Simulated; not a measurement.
Al₄C₃ (R-3m, No. 166) was calculated with HSE06 (PAW).

Run with plane-wave cutoff 460 eV, 8×8×8 k mesh, Fermi–Dirac smearing 0.01 eV, scalar-relativistic PAW data made under PBE.

Cell (relaxed at this level):

Al4C3 has the trigonal space group R-3m, hexagonal axes (No. 166), Pearson symbol hR7. Lattice parameters: a = b = 3.3319 Å, c = 24.9330 Å, α = β = 90.00°, γ = 120.00°. Al1 on 6c is surrounded by 3 C at 1.953 Å and 1 C at 2.163 Å and 3 Al at 2.653 Å. Al2 on 6c has 1 C at 1.912 Å and 3 C at 2.165 Å (tetrahedral). C1 on 6c is surrounded by 4 Al at 1.912–1.953 Å and 1 Al at 2.163 Å (trigonal bipyramidal). C2 on 3a sees 6 Al at 2.165 Å (octahedral). (Neighbours: up to the widest gap in distance over summed covalent radii, below 1.35, at either atom; cation-cation and far metal-metal contacts left out.)
(The calculation used a cell of 7 atoms; values per cell refer to that cell.)

Problem. Give the computed band gap, smallest direct gap on the k points sampled and Γ–Γ gap.

Solution. 
- band gap = 2.16 eV (on the SCF k mesh) (indirect)
- smallest direct gap on the k points sampled = 2.90 eV
- Γ–Γ gap = 4.16 eV
